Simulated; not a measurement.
**Short convergence ladders for a (100) slab of LiI (cut from a parent of space group no. 225; 8 atoms in the cell)**

```yaml
crystal:
  lattice:
    - [4.27807, 0.00000, 0.00000]
    - [-4.27807, 4.27807, 0.00000]
    - [0.00000, 0.00000, 23.07509]
  atoms:
    - { symbol: I, position: [0.00000, 0.00000, 0.30336] }
    - { symbol: I, position: [0.00000, 0.50000, 0.43445] }
    - { symbol: I, position: [0.00000, 0.00000, 0.56555] }
    - { symbol: I, position: [0.00000, 0.50000, 0.69664] }
    - { symbol: Li, position: [0.00000, 0.00000, 0.43445] }
    - { symbol: Li, position: [0.00000, 0.50000, 0.30336] }
    - { symbol: Li, position: [0.00000, 0.00000, 0.69664] }
    - { symbol: Li, position: [0.00000, 0.50000, 0.56555] }
```

Base method: PBE (plane waves, PAW).

Base settings: basis.ecutwfc = 420 eV; kpoints.mp_grid.grid = 7 7 1; hamiltonian.xc = pbe; hamiltonian.pseudopotentials = {kind: paw} (the program's default PAW files); scf.occupations.method = fermi_dirac; scf.occupations.width = 0.05 eV.

The count of work is k-points × plane waves × bands × iterations; it is no time. 

**The k-point mesh**

Only quantities that move along the ladder and can be compared are tabulated.

| kpoints.mp_grid.grid | free energy less the last step's (meV/atom) | largest difference of a force vector from the last step's (eV/Å) | gap on the mesh (eV) | count of work / last |
|---|---|---|---|---|
| 2 2 1 | 124.20 | 0.122 | 3.977 | 0.045 |
| 3 3 1 | 16.64 | 0.016 | 3.981 | 0.039 |
| 4 4 1 | 2.84 | 0.004 | 3.976 | 0.091 |
| 5 5 1 | 0.55 | 0.001 | 3.985 | 0.091 |
| 6 6 1 | 0.11 | 0.000 | 3.991 | 0.15 |
| 7 7 1 | 0.03 | 0.000 | 3.979 | 0.15 |
| 8 8 1 | 0.01 | 0.000 | 3.978 | 0.23 |
| 9 9 1 | 0.00 | 0.000 | 3.981 | 0.23 |
| 11 11 1 | 0.00 | 0.000 | 3.978 | 0.32 |
| 13 13 1 | 0.00 | 0.000 | 3.980 | 0.42 |
| 15 15 1 | 0.00 | 0.000 | 3.978 | 0.55 |
| 17 17 1 | 0.00 | 0.000 | 3.979 | 0.68 |
| 20 20 1 | 0.00 | 0.000 | 3.978 | 1.0 |

Coarsest kpoints.mp_grid.grid that holds the forces within 0.01 eV/Å of the last step, with all finer ones: 4 4 1, at 0.091 of the last step's count of work; the step before is off by 0.016 eV/Å.

Coarsest kpoints.mp_grid.grid that holds the free energy within 0.5 meV/atom of the last step, with all finer ones: 6 6 1, at 0.15 of the last step's count of work; the step before is off by 0.55 meV/atom.

The gap on the mesh jumps up and down from mesh to mesh; it is no smooth measure of convergence.

**The depth of the slab**

On a (100) slab of LiI (cut from a parent of space group no. 225; 4 atoms in the cell), and deeper slabs.

The mesh stays at the base's, so the ladder's end is converged at best in this setting alone.

Only quantities that move along the ladder and can be compared are tabulated.

| atoms | gap on the mesh (eV) | count of work / last |
|---|---|---|
| 4 | 4.012 | 0.082 |
| 8 | 3.979 | 0.22 |
| 12 | 3.986 | 0.42 |
| 16 | 3.984 | 0.68 |
| 20 | 3.983 | 1.0 |

Smallest size that holds the gap on the mesh within 0.02 eV of the last step, with all finer ones: 8, at 0.22 of the last step's count of work; the step before is off by 0.030 eV.

On the base run: the starting cell has typed, rounded lattice constants, without a prior relaxation at this level. The slab is cut from that crystal, and its faces are unrelaxed. Its lattice was rescaled by up to half a per cent. Spin-orbit coupling is off. Spin polarisation is off, though cut faces can carry moments; a gap of a slab can lie between surface states.

Keys are those of the program.
